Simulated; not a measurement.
## MgI2: strain along the normal

MgI2 (1T layered, P-3m1, 31.307 Å³/atom at rest, c along z) under an equal strain ε in the (0001) plane with the normal axis free, as in a coherent film. PBEsol-D3(BJ) in a plane-wave DFT program (PAW, default set), 420 eV, 9×9×5 Γ-centred mesh, Fermi-Dirac smearing 0.05 eV; ions are relaxed within the symmetry of each cell.

Here s stands for strain and y for normal strain.

| strain (%) | normal strain (%) |
|---|---|
| -3.00 | ? |
| -1.50 | 0.90 |
| -1.00 | 0.60 |
| -0.50 | 0.29 |
| 0.00 | 0.00 |
| 0.50 | -0.29 |
| 1.00 | -0.62 |
| 1.50 | -0.93 |

Fit y of the 7 rows that show it with a straight line. Means: s 0, y -0.007. About the means, the sum of products is -4.2550 and the sum of squares of s is 7.0000; the slope is their ratio. Least squares gives y = -0.007 - 0.6079·s. Residuals (row less fit): -0.005, -0.001, -0.007, 0.007, 0.021, -0.005, -0.011; standard error 0.012 (degrees of freedom: 5). The slope, -0.61, is the elastic response of the normal axis, −2C13/C33.

Problem. Estimate the missing y (s = -3.00); what did the run itself give?

Solution. y = -0.007 - 0.6079 × (-3.0) = 1.817%. The calculation gives 1.76%, 0.057% below the prediction (2.1 % of the range of y in the table with this row filled in). The row lies outside the fitted rows, so this is an extrapolation. From the scatter of the fitted rows alone, a prediction at this place has a standard error of 0.019%, so the miss is 3.0 times that.

At this larger compression the normal axis grows less than the straight line says: the response isn't strictly linear. Rows are the converged runs of the series near zero and its far end; series whose fitted rows scatter by over a few per cent of the range, as at a crossing or softening among them, aren't shown in this form. Most that stay on the fit to the last digits aren't either.
